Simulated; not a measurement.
## A computed series for TlCl: response to strain

The reference is TlCl in the CsCl type structure (space group Pm-3m, No. 221; a = 3.769 Å).

Strains are applied to the cell and any free atomic positions relax.

Computed with PBEsol, spin-orbit coupling left out.

```json
[
 {"change": "base", "pressure": "-0.01 GPa", "hole mass": "0.21 mₑ along k, 0.54 mₑ across (at X)", "width of the top valence band": "2.23 eV", "band gap": "1.79 eV"},
 {"change": "isotropic strain −2.00 %", "pressure": "2.12 GPa", "hole mass": "0.17 mₑ along k, 0.50 mₑ across (at X)", "width of the top valence band": "2.48 eV", "band gap": "1.62 eV"},
 {"change": "isotropic strain −1.50 %", "pressure": "1.52 GPa", "hole mass": "0.18 mₑ along k, 0.51 mₑ across (at X)", "width of the top valence band": "2.40 eV", "band gap": "1.66 eV"},
 {"change": "isotropic strain −1.00 %", "pressure": "0.97 GPa", "hole mass": "0.19 mₑ along k, 0.52 mₑ across (at X)", "width of the top valence band": "2.32 eV", "band gap": "1.71 eV"},
 {"change": "isotropic strain +0.50 %", "pressure": "-0.44 GPa", "hole mass": "0.22 mₑ along k, 0.56 mₑ across (at X)", "width of the top valence band": "2.21 eV", "band gap": "1.84 eV"},
 {"change": "isotropic strain +1.00 %", "pressure": "-0.83 GPa", "hole mass": "0.23 mₑ along k, 0.57 mₑ across (at X)", "width of the top valence band": "2.15 eV", "band gap": "1.88 eV"},
 {"change": "isotropic strain +1.50 %", "pressure": "-1.20 GPa", "hole mass": "0.24 mₑ along k, 0.58 mₑ across (at X)", "width of the top valence band": "2.08 eV", "band gap": "1.92 eV"},
 {"change": "isotropic strain +2.00 %", "pressure": "-1.53 GPa", "hole mass": "0.25 mₑ along k, 0.59 mₑ across (at X)", "width of the top valence band": "2.01 eV", "band gap": "1.95 eV"},
 {"change": "isotropic strain +2.50 %", "pressure": "-1.84 GPa", "hole mass": "0.26 mₑ along k, 0.60 mₑ across (at X)", "width of the top valence band": "1.93 eV", "band gap": "1.99 eV"},
 {"change": "isotropic strain +3.00 %", "pressure": "-2.12 GPa", "hole mass": "0.28 mₑ along k, 0.61 mₑ across (at X)", "width of the top valence band": "1.87 eV", "band gap": "2.03 eV"}
]
```

With Tl present, leaving out spin-orbit coupling can change the band edges. Effective masses come from finite differences of ±0.01 Å⁻¹. Along k means along the line from Γ to the band edge. No phonon test of stability was made.
